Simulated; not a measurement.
**LiAlH4 (within 0.1 Å of I4₁/a, No. 88, 12 atoms in the cell; start mp-1180547)**

The numbers are results of r²SCAN (PAW), not measurements.

Numerical settings: plane-wave cutoff 500 eV, 10×10×12 k mesh (along the axes of the cell as run), Fermi–Dirac smearing 0.05 eV, scalar-relativistic PAW data made under PBE.

Cell (relaxed at this level):

```
CELL_PARAMETERS angstrom
      3.22924    -5.13769    -0.02816
      3.22924     5.13769    -0.02816
     -3.19899     0.00000     3.25428
ATOMIC_POSITIONS crystal
  Li 0.37470 0.62530 0.25000
  Li 0.62530 0.37470 0.75000
  Al 0.87520 0.12480 0.25000
  Al 0.12480 0.87520 0.75000
  H  0.61943 0.03404 0.82420
  H  0.38057 0.96596 0.17580
  H  0.96596 0.38057 0.67580
  H  0.03404 0.61943 0.32420
  H  0.79016 0.70500 0.67107
  H  0.20984 0.29500 0.32893
  H  0.29500 0.20984 0.82893
  H  0.70500 0.79016 0.17107
```

```json
{
  "band_gap": "4.56 eV (on the SCF k mesh)"
}
```

The computed numbers hold no vibrational or temperature effects.

The result took roughly 7 core-minutes.

A start named mp-… is a Materials Project structure, which need not be a measured phase.
